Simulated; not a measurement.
A structure of Ag 3C slid on a slip plane off equilibrium:

```yaml
crystal:
  lattice:
    - [2.93331, 0.00000, 0.00000]
    - [-1.46666, 2.54032, 0.00000]
    - [0.00000, 0.67742, 21.55535]
  atoms:
    - { symbol: Ag, position: [0.00000, 0.00000, 0.00000] }
    - { symbol: Ag, position: [0.31852, 0.63704, 0.11111] }
    - { symbol: Ag, position: [0.63704, 0.27408, 0.22222] }
    - { symbol: Ag, position: [0.95556, 0.91111, 0.33333] }
    - { symbol: Ag, position: [0.27407, 0.54815, 0.44444] }
    - { symbol: Ag, position: [0.59259, 0.18519, 0.55556] }
    - { symbol: Ag, position: [0.91111, 0.82222, 0.66667] }
    - { symbol: Ag, position: [0.22963, 0.45926, 0.77778] }
    - { symbol: Ag, position: [0.54815, 0.09630, 0.88889] }
```

All values below come from PBE (plane waves to 420 eV, PAW). Scalar-relativistic, without spin–orbit coupling. Its k-point mesh 27×27×5, Fermi–Dirac width 0.1 eV.

Task: What forces act on the atoms (eV/Å, in the order given)?

Result: 
| atom | Fx | Fy | Fz |
|---|---|---|---|
| Ag1 | 0.000 | -0.060 | 0.191 |
| Ag2 | 0.000 | 0.007 | 0.009 |
| Ag3 | 0.000 | 0.000 | 0.001 |
| Ag4 | 0.000 | 0.000 | 0.000 |
| Ag5 | 0.000 | 0.000 | 0.000 |
| Ag6 | 0.000 | 0.000 | 0.000 |
| Ag7 | 0.000 | 0.000 | -0.001 |
| Ag8 | 0.000 | -0.007 | -0.009 |
| Ag9 | 0.000 | 0.060 | -0.191 |
